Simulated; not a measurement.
Start of a relaxation of (Ru,Os) alloy cell OsRu (hexagonal close-packed start), prepared with a machine-learned potential:

```yaml
crystal:
  lattice:
    - [0.00013, -4.75787, -4.32967]
    - [-0.00013, 4.75787, -4.32967]
    - [5.49443, -0.00015, 4.32967]
  atoms:
    - { symbol: Ru, position: [0.58364, 0.41694, 0.25039] }
    - { symbol: Ru, position: [0.20734, 0.54182, 0.99986] }
    - { symbol: Ru, position: [0.70804, 0.04252, 0.99986] }
    - { symbol: Os, position: [0.33430, 0.16516, 0.74818] }
    - { symbol: Os, position: [0.45872, 0.79254, 0.50135] }
    - { symbol: Os, position: [0.95881, 0.29263, 0.50135] }
    - { symbol: Ru, position: [0.08345, 0.91674, 0.25039] }
    - { symbol: Os, position: [0.83302, 0.66388, 0.74818] }
    - { symbol: Ru, position: [0.54082, 0.20866, 0.49948] }
    - { symbol: Os, position: [0.16586, 0.33242, 0.24827] }
    - { symbol: Os, position: [0.66626, 0.83175, 0.24800] }
    - { symbol: Ru, position: [0.29198, 0.95907, 0.00105] }
    - { symbol: Os, position: [0.41863, 0.58383, 0.75246] }
    - { symbol: Ru, position: [0.91779, 0.08351, 0.75130] }
    - { symbol: Ru, position: [0.03955, 0.70806, 0.49761] }
    - { symbol: Os, position: [0.79181, 0.46048, 0.00229] }
```

All values below come from r2SCAN (plane waves to 500 eV, PAW). Spin–orbit coupling is left out; the runs are not spin-polarised. Its k-point mesh 6×6×6, Fermi–Dirac width 0.05 eV.

Held fixed: nothing of the cell; free forces relaxed under 0.03 eV/Å.

**Question.** What does it relax into, and how much energy is released?

**Answer.** The energy falls by 0.219 eV, and the end has space group Cm, which the start had and the run cannot lower.

```yaml
crystal:
  lattice:
    - [0.00032, -4.71019, -4.29054]
    - [-0.00032, 4.71019, -4.29054]
    - [5.44325, -0.00037, 4.29054]
  atoms:
    - { symbol: Ru, position: [0.58314, 0.41686, 0.24994] }
    - { symbol: Ru, position: [0.20734, 0.54221, 0.00007] }
    - { symbol: Ru, position: [0.70785, 0.04272, 0.00007] }
    - { symbol: Os, position: [0.33505, 0.16601, 0.74997] }
    - { symbol: Os, position: [0.45885, 0.79105, 0.50008] }
    - { symbol: Os, position: [0.95904, 0.29123, 0.50008] }
    - { symbol: Ru, position: [0.08308, 0.91679, 0.24994] }
    - { symbol: Os, position: [0.83396, 0.66492, 0.74997] }
    - { symbol: Ru, position: [0.54121, 0.20817, 0.49939] }
    - { symbol: Os, position: [0.16597, 0.33363, 0.24961] }
    - { symbol: Os, position: [0.66592, 0.83315, 0.24907] }
    - { symbol: Ru, position: [0.29094, 0.95946, 0.00040] }
    - { symbol: Os, position: [0.41780, 0.58277, 0.75057] }
    - { symbol: Ru, position: [0.91801, 0.08278, 0.75079] }
    - { symbol: Ru, position: [0.04092, 0.70833, 0.49925] }
    - { symbol: Os, position: [0.79091, 0.45991, 0.00082] }
```
